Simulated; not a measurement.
# CdIn2Te4, response to strain

Start from CdIn₂Te₄ (space group I-4, No. 82; a = 6.234 Å, c = 12.420 Å). Axes: x, y, z lie along a, b, c of the conventional cell.

Strains are applied to the cell and any free atomic positions relax.

Method: PBEsol, spin-orbit coupling left out.

Notes on the quantities. energy relative to the base: free energy F.

```json
[
 {"uniaxial strain ε_xx (%)": "0", "energy relative to the base (meV/atom)": "0.0"},
 {"uniaxial strain ε_xx (%)": "0.75", "energy relative to the base (meV/atom)": "0.2"},
 {"uniaxial strain ε_xx (%)": "1.5", "energy relative to the base (meV/atom)": "?"},
 {"uniaxial strain ε_xx (%)": "2.25", "energy relative to the base (meV/atom)": "1.9"},
 {"uniaxial strain ε_xx (%)": "3", "energy relative to the base (meV/atom)": "3.4"}
]
```

Question: Fit ΔE = Aε² + Bε³ (ε in %) to the rows shown and predict the withheld row.

Answer: Least squares on the printed values gives A = 0.366 and B = 0.0041 meV/atom (largest residual 0.0 meV/atom); this predicts 0.8 meV/atom, and the run gives 0.9 meV/atom, in agreement.

Stability against distortions was not tested.
